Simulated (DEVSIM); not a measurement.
System: abrupt CdTe n-p junction, at 300 K.

```tsv
layer (left to right)	material	thickness (μm)	Nd (cm⁻³)	Na (cm⁻³)	τn (s)	τp (s)
1	CdTe	32.0	1.3e17	-	6.5e-8	6.5e-8
2	CdTe	15.0	-	2.2e14	6.5e-8	6.5e-8
```

Left contact: ohmic. Right contact: ohmic. Voltage is applied to the left contact. Recombination: SRH at mid-gap, radiative. Mobility is μmin + (μ − μmin)/(1 + (N/Nref)^α).

The device is made up for the run: typed textbook-type constants, with dimensions and the other settings drawn at random. Values at 300 K.

| parameter | CdTe |
|---|---|
| gap (eV) | 1.5 |
| affinity (eV) | 4.28 |
| permittivity | 10.2 |
| Nc (cm⁻³) | 8e17 |
| Nv (cm⁻³) | 1.8e19 |
| μn (cm²/Vs) | 1000 |
| μp (cm²/Vs) | 80 |
| μn,min | 100 |
| μp,min | 10 |
| Nref,n | 1e17 |
| Nref,p | 1e17 |
| αn | 0.6 |
| αp | 0.6 |
| B (cm³/s) | 1e-10 |

DEVSIM, 1D drift-diffusion, Boltzmann statistics, complete ionisation; no tunnelling, impact ionisation, image-force lowering or self-heating.

The minority lifetime in layer 1 was swept, all else fixed.

```tsv
minority lifetime in layer 1 (s)	dark forward voltage at 100 A/cm² (V)
2e-9	1.658
6.5e-9	1.636
1.9e-8	1.624
6.5e-8	1.616
1.9e-7	1.613
6.5e-7	1.611
1.9e-6	1.611
```

From the first row to the last the dark forward voltage at 100 A/cm² goes from 1.658 to 1.611.
